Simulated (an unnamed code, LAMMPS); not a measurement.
Amorphous Si, 1000 atoms, melt quenched at 30 K/ps, density 0.99 of the crystal's

Cell 27.44 × 27.44 × 27.44 Å, Si1000, 1000 atoms. Prepared with modified Tersoff potential of Kumagai et al. (Si.tersoff.mod) run with LAMMPS: melt at 3000 K, cooled from 1900 to 500 K at 30 K/ps at fixed volume, minimised. 

Level of theory: PBE, support functions at accuracy medium on the grid of 420 eV (PAW; the unnamed code).

Basis: localised support functions (accuracy medium) on a full density matrix. k-points: zone centre alone; occupations: Fermi-Dirac, 0.030 eV; spin polarisation not allowed. Spin-orbit coupling is left out.

The relaxation was stopped after a set number of steps, with force components up to 0.318 eV/Å left.

```json
{
 "energy over the perfect crystal(s), per atom": "0.236 eV/atom",
 "electronic_character_of_the_cell": "no gap resolved at this smearing",
 "coordination (neighbours within 2.823 Å)": "0.9 % 3-fold, 88.6 % 4-fold, 10.2 % 5-fold, 0.2 % 6-fold, 0.1 % 7-fold",
 "Si-Si bonds, mean ± spread": "2.407 ± 0.074 Å",
 "bond angles, mean ± spread": "108.3° ± 14.8°",
 "pressure": "-1.07 GPa",
 "cost_of_the_final_run": "about 110 core-minutes (a rough figure), 16 SCF iterations, 19 GiB"
}
```
